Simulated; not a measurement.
A run: SnO with a change (O → Se); r2SCAN+rVV10 (plane waves to 500 eV, PAW, no spin-orbit coupling).

Input:

Input:
```yaml
crystal:
  lattice:
    - [5.0863517968, 0, 0]
    - [0, 5.0863517968, 0]
    - [0, 0, 4.3057365206]
  atoms:
    - { symbol: Sn, position: [0, 0.5, 0.297957398] }
    - { symbol: Sn, position: [0.5, 0, 0.702042602] }
    - { symbol: Se, position: [0.5, 0.5, 0] }
    - { symbol: Se, position: [0, 0, 0] }
basis: { ecutwfc: 500, ecutrho_ratio: 4, xc_grid: 4, fft_grid_basis: typed }
kpoints: { mp_grid: { grid: [7, 7, 8] } }
hamiltonian:
  xc: r2scan
  dispersion: rvv10
  pseudopotentials: { kind: paw }
scf: { occupations: { method: fermi_dirac, width: 0.05 }, convergence: { dr2_threshold: 0.0000000004 } }
output: { forces: true, stress: true }
checkpoint: { write: state.ck, write_every: 1000 }
```

Output (explanatory and most iteration lines left out):

```
Pseudopotential: Sn, paw, valence charge 14
Pseudopotential: Se, paw, valence charge 16
Crystal: 4 atoms, lattice volume = 111.394 Å³
Basis set: ecut = 500 eV, 2803 PW (Γ), exchange–correlation on 160×160×128 points (64 copies of the dense FFT grid, shifted against one another)
Bands: 35, of which v1, the nominal top of the filled ones, is band 30 counted from 1 (29 counted from 0)
Symmetry: 16 space group operations
Space group: P4/nmm (ITA 129), of the structure as read, at distance tolerance 4.8e-5 Å
k-points: 50 of 392
Functional: x = r2scan, c = r2scan + rvv10(b = 11.95, C = 0.0093); τ floored in thin density (d = 2e-4 eV/Å³)
SCF iter   1: F=—  HF=-23028.237748 eV  |F-HF|=—  |Δ(HF+E_count)|=         —  Δρ=4.96e-3  dr2=3.39e-2  dr2_τ=7.97e-3  ethr=1.77e-3  ⟨swp⟩=7.3  Hψ=7315  notcnv=0
SCF iter   2: F=—  HF=-23028.263043 eV  |F-HF|=—  |Δ(HF+E_count)|=   2.53e-2  Δρ=2.31e-3  dr2=5.57e-3  dr2_τ=2.83e-4  ethr=5.64e-5  ⟨swp⟩=3.0  Hψ=3869  notcnv=0  defer=31
SCF 1 converged in 9 iterations: F = -23028.265096 eV  dr2 = 2.33e-11
SCF converged after 9 iterations
Free energy (F): -23028.265096 eV
Internal energy: -23028.263808 eV  (E = F + TS)
E sigma→0 (E₀):  -23028.264452 eV
Entropy (-TS):   -0.001288 eV (-0.322 meV/atom)
Fermi energy:    8.354476 eV
--- Forces (eV/Å), atoms counted from 1 ---
  atom   1  Sn     0.00000000     0.00000000     0.00028408
  atom   2  Sn     0.00000000     0.00000000    -0.00028408
  atom   3  Se     0.00000000     0.00000000    -0.00000000
  atom   4  Se     0.00000000     0.00000000     0.00000000
--- Stress (GPa, compression-positive) ---
       -0.001331       0.000000       0.000000
        0.000000      -0.001331       0.000000
        0.000000       0.000000       0.007045
  P = ⅓ Tr σ = 0.0015 GPa (0.015 kbar)
```

Stability against distortions was not tested. The cell was made from SnO by this change: O → Se; the result is a model cell, its experimental status unchecked. SnSe changed shape or symmetry markedly on relaxing and may have left the parent's structure type.
